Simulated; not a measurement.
Base system: Ir in the fcc (Cu type) structure (space group Fm-3m, No. 225; a = 3.872 Å; relaxed with 0.1 eV smearing). Axes: x, y, z lie along the cube axes.

Level of theory: Kohn–Sham DFT with the PBE functional, run with PAW and 420 eV plane waves, no SOC.

Before the change:

The shortest interatomic distance is 2.738 Å.

Perturbation: biaxial strain −2.50 %, plane normal [111], relaxed out of plane (Cartesian); in-plane vectors clamped, the third vector and the atoms free.

**Question.** What does the calculation give for the energy relative to the base, in-plane stress, shortest interatomic distance and out-of-plane strain after the change?

**Answer.** The energy goes up by 48 meV/atom; the mean in-plane stress (compression positive) amounts to +22.7 GPa; the shortest interatomic distance decreases by 0.0684 Å (2.738 Å → 2.669 Å); the out-of-plane strain comes out as +1.32 %.

Whether these cells are dynamically stable was not tested. The final runs are not spin-polarised.
